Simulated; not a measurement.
Step 4 of a relaxation of a melt-quenched model of amorphous tantalum oxide (Ta16O39). It is a model cell: composition and starting density were chosen by hand, and all elements were melted together.

```xyz
55
Lattice="9.1726 0.0000 0.0000 0.0000 9.1726 0.0000 0.0000 0.0000 9.1726" Properties=species:S:1:pos:R:3 pbc="T T T"
Ta     0.3385     5.2013     6.8720
Ta     3.0277     0.9407     5.4737
Ta     5.7323     1.3130     3.0286
Ta     3.1971     3.6474     1.3463
Ta     2.4890     7.0366     5.5046
Ta     3.8241     3.8919     7.0344
Ta     7.4756     8.1732     1.4235
Ta     9.0481     0.5654     4.3428
Ta     1.5230     6.8860     0.0903
Ta     1.0900     1.4188     8.4807
Ta     6.8836     3.2118     8.3524
Ta     4.5300     6.8798     2.2989
Ta     6.0836     6.1690     5.9653
Ta     0.6129     3.6612     3.9664
Ta     7.1791     0.2200     6.9625
Ta     6.7097     4.6178     2.6219
O      2.2673     3.8465     3.0425
O      8.9787     3.6816     5.6918
O      6.4941     6.4350     1.5021
O      1.9990     4.2053     7.2023
O      5.9310     4.4578     7.0299
O      2.5179     1.6792     7.2988
O      8.3033     4.4059     8.1615
O      7.8942     6.2311     6.3306
O      9.0148     0.3340     6.3845
O      5.7096     8.4038     2.5568
O      1.2394     5.6469     4.9856
O      7.0132     0.9210     1.6068
O      2.3224     5.1083     0.5488
O      8.8864     2.1189     3.2157
O      6.1108     5.8895     4.1285
O      3.2814     7.3940     1.0510
O      4.6291     4.9240     2.1557
O      3.5607     6.9680     3.8795
O      1.4881     1.8958     4.7581
O      7.3018     8.4943     8.6644
O      6.3270     3.0848     3.6244
O      8.6365     8.4847     2.9699
O      8.3622     1.8694     8.2936
O      6.7635     3.6437     0.9936
O      4.3404     0.5948     4.1956
O      1.4037     6.9267     7.2611
O     -0.1177     6.9609     0.9177
O      5.9569     8.0026     6.3595
O      3.3820     8.5136     6.4502
O      1.8015     2.4049     0.6944
O      1.6281     8.6391     4.6726
O      3.9955     5.7823     6.2858
O      4.3918     3.4148     8.8034
O      8.5562     4.7784     2.9604
O      4.0423     2.7221     5.6266
O      6.0547     1.6616     7.3827
O      7.1456     0.6959     4.7876
O      1.3069     8.8923     9.0466
O      4.4086     2.1238     2.0207
```

All values below come from PBE, scalar-relativistic without spin-orbit coupling (plane waves to 420 eV, PAW). Sampling: the zone centre alone; Fermi-Dirac width 0.02 eV; no spin polarisation.

**Question.** What forces act on the atoms?

**Answer.** 
```
atom     Fx     Fy     Fz
----  -----  -----  -----
Ta1    0.04   0.02   0.10
Ta2   -0.09   0.23   0.22
Ta3   -0.23   0.10  -0.11
Ta4   -0.19  -0.45   0.18
Ta5   -0.13   0.46  -0.03
Ta6    0.11  -0.13  -0.02
Ta7   -0.03  -0.02  -0.17
Ta8    0.18   0.38  -0.23
Ta9   -0.25  -0.14   0.07
Ta10   0.08   0.14  -0.40
Ta11   0.07   0.01   0.05
Ta12   0.18  -0.02   0.03
Ta13  -0.17  -0.12  -0.02
Ta14   0.01  -0.03   0.21
Ta15  -0.08   0.35   0.18
Ta16  -0.14   0.10  -0.23
O17    0.10   0.01  -0.07
O18   -0.05  -0.10  -0.01
O19   -0.03  -0.07   0.04
O20    0.05   0.13  -0.03
O21    0.02   0.08  -0.01
O22   -0.15  -0.10   0.09
O23    0.07   0.07   0.00
O24    0.31   0.06  -0.03
O25    0.02  -0.23   0.12
O26   -0.06   0.15  -0.06
O27   -0.01  -0.19  -0.18
O28    0.01  -0.09   0.07
O29   -0.14   0.46  -0.06
O30   -0.10   0.07  -0.09
O31    0.03   0.06   0.03
O32    0.06  -0.07  -0.10
O33   -0.04  -0.01  -0.01
O34   -0.09  -0.09   0.07
O35    0.00  -0.09  -0.02
O36    0.03  -0.09   0.08
O37   -0.01  -0.04   0.12
O38    0.03  -0.17   0.04
O39   -0.07  -0.01   0.06
O40   -0.01   0.01  -0.01
O41    0.17   0.10  -0.11
O42   -0.03   0.08   0.01
O43    0.23  -0.05  -0.12
O44   -0.05  -0.11  -0.02
O45    0.16  -0.19   0.04
O46    0.15   0.10   0.21
O47    0.01  -0.34   0.09
O48   -0.01   0.05  -0.02
O49   -0.03   0.05  -0.01
O50    0.10  -0.03   0.06
O51   -0.08  -0.04   0.02
O52    0.04   0.04  -0.09
O53    0.01  -0.09   0.16
O54   -0.04  -0.10   0.01
O55    0.06  -0.08  -0.05
```
(forces in eV/Å)
